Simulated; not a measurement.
Functionals compared on the (100) surface of Ti3AlC in its 1x1 cell (cut with top plane Al + Ti, bottom plane C + 2 Ti), outermost plane spacing 2.09 Å in the ideal cut, in the program (plane waves, PAW). The structure was relaxed with PBE; the other rows are single points on it, each with its references at the same level. Cutoff 420 eV. The surface energy is the mean of two unlike faces.

Set-up: 15 atoms, C3Al3Ti9, 10.4 Å thick at the start (thin: gaps and levels are the slab's own); mesh 9x9x1; 0.1 eV smearing; dipole correction on; all atoms relaxed; symmetry of the start imposed; no spin, no spin-orbit, no U. These notes are the PBE run's.

| functional | surface energy (J/m²) | work function of the top face (eV) | rough cost of the single point |
|---|---|---|---|
| PBE | 1.94 | 3.67 | – |
| LDA | [?] | [?] | roughly 60 core-seconds |
| PBEsol | 2.15 | 3.72 | about 70 core-seconds (a rough figure) |
| RPBE | 1.77 | 3.56 | about 80 core-seconds (a rough figure) |

Task: What belongs in the gaps?

Result: 
- LDA, surface energy (J/m²): 2.26
- LDA, work function of the top face (eV): 3.88

The program is a quantum-chemistry and plane-wave code.
